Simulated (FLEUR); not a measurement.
Input and output of a self-consistent single point for CuRhO2 (R-3m, 4 atoms in the cell) (FLEUR).

Method of the run: LDA (Vosko-Wilk-Nusair), all-electron FLAPW (FLEUR), scalar-relativistic valence.

The change in words: lattice scaled by 0.98. Reference geometry:
```yaml
crystal:
  lattice:
    - [1.56132, 0.90143, 5.75614]
    - [-1.56132, 0.90143, 5.75614]
    - [0.00000, -1.80285, 5.75614]
  atoms:
    - { symbol: Cu, position: [0.00000, 0.00000, 0.00000] }
    - { symbol: Rh, position: [0.50000, 0.50000, 0.50000] }
    - { symbol: O, position: [0.89284, 0.89284, 0.89284] }
    - { symbol: O, position: [0.10716, 0.10716, 0.10716] }
```

Reference input (self-consistent single point, DFT, LDA (Vosko-Wilk-Nusair), all-electron FLAPW (FLEUR), scalar-relativistic valence): Kmax = 4.8 1/bohr; GmaxXC = 16.8 1/bohr; xcFunctional = vwn; jspins = 1; l_soc = F; mode = hist; fermiSmearingEnergy = 0.00183747 Htr; mesh (inpgen div1-3) = 6 6 6; inpgen gamma flag = true; Gmax = 16.8 1/bohr; numbands = 0; maxIterBroyd = 99. This run's input differs from it in these lines:

```diff
@@ -3,5 +3,5 @@
 &input film=f /
-2.9504598311 1.7034482620 10.8775282158
--2.9504598311 1.7034482620 10.8775282158
-0.0000000000 -3.4068980711 10.8775279735
+2.8914507077 1.6693788131 10.6599773559
+-2.8914507077 1.6693788131 10.6599773559
+0.0000000000 -3.3387607203 10.6599768713
 1.0
@@ -46,5 +46,5 @@
          <bravaisMatrix>
-            <row-1>    2.9504598310999999     1.7034482620000000    10.8775282158000000</row-1>
-            <row-2>   -2.9504598310999999     1.7034482620000000    10.8775282158000000</row-2>
-            <row-3>    0.0000000000000000    -3.4068980711000001    10.8775279734999994</row-3>
+            <row-1>    2.8914507076999998     1.6693788131000000    10.6599773559000006</row-1>
+            <row-2>   -2.8914507076999998     1.6693788131000000    10.6599773559000006</row-2>
+            <row-3>    0.0000000000000000    -3.3387607202999998    10.6599768712999996</row-3>
          </bravaisMatrix>
```

Log, with long lists cut:

```
 Iteration:     1   Distance:      41.95355457 me/bohr^3
 Iteration:     2   Distance:      29.94442506 me/bohr^3
 Iteration:     3   Distance:      23.60358285 me/bohr^3
 Iteration:     4   Distance:      15.61523359 me/bohr^3
 Iteration:     5   Distance:      11.27012531 me/bohr^3
   [... 12 lines left out ...]
 Iteration:    18   Distance:       0.00013859 me/bohr^3
 Iteration:    19   Distance:       0.00005466 me/bohr^3
 Iteration:    20   Distance:       0.00001140 me/bohr^3
 Iteration:    21   Distance:       0.00000114 me/bohr^3
 Reset of history
 Run finished successfully
 Stop message:
   Structural relaxation: new displacements generated

[file out, last iteration]
             iter=     22
[...]
          total density-effective poten   -1.0680599894E+04
          total charge density-energy d   -2.1547380011E+02
 Updated energy parameters for spin:           1
[...]
 fermi energy and band-weighting factors:

[...]
FERMIE:
          first approx. to ef    (T=0)  :   0.336771 htr   (energy of the highest occ. eigenvalue)
          number of occ. states  (T=0)  :        608
          first approx. to seigv (T=0)  :  -3.878858 htr
          sum of weights of occ. states :  19.000000
          sum of semicore charge        :   0.000000 e
FERHIS:  Fermi-Energy by histogram:
          bandgap                     :   0.026775 htr
   [... lines left out ...]
          charge neutrality (T=0)     :   0.000000    (zero if the highest occ. eigenvalue is "entirely" occupied)
     EF_NEWTON:  Adjust Fermi-Energy by Newton-Method.
 Direct bandgap for spin            1 :    3.7978171828839558E-002  Htr
 ---->    free energy=                     -6582.7418470140 htr
   [... lines left out ...]
 TOTAL FORCE FOR ATOM TYPE=  1  X=  0.000   Y=  0.000   Z=  0.000
                       FX_TOT= 0.000000 FY_TOT= 0.000000 FZ_TOT= 0.000000
 TOTAL FORCE FOR ATOM TYPE=  2  X=  0.000   Y=  0.000   Z= 15.990
                       FX_TOT= 0.000000 FY_TOT= 0.000000 FZ_TOT= 0.000000
 TOTAL FORCE FOR ATOM TYPE=  3  X=  0.000   Y=  0.000   Z= -3.427
                       FX_TOT= 0.000000 FY_TOT= 0.000000 FZ_TOT=-0.005526
```

The run converged in 21 iterations. FLEUR gives forces in its relaxation mode, with a further iteration, so its stop message speaks of a relaxation. Against the reference run the free energy drops by 53.4 meV/atom, the largest force goes from 0.423 to 0.284 eV/Å and the gap on the mesh goes from 0.625 to 0.729 eV.

The starting cell comes from a database of computed structures (which also holds hypothetical and non-ambient phases and stackings), without a prior relaxation at this level. Its lattice was rescaled by a random factor within 2.5 % of one. For this run, on top of that: lattice scaled by 0.98. Values depend on the basis (sphere radii, cutoffs, local orbitals), which need not be converged.

Cost on one core of a shared machine: roughly 3 min.
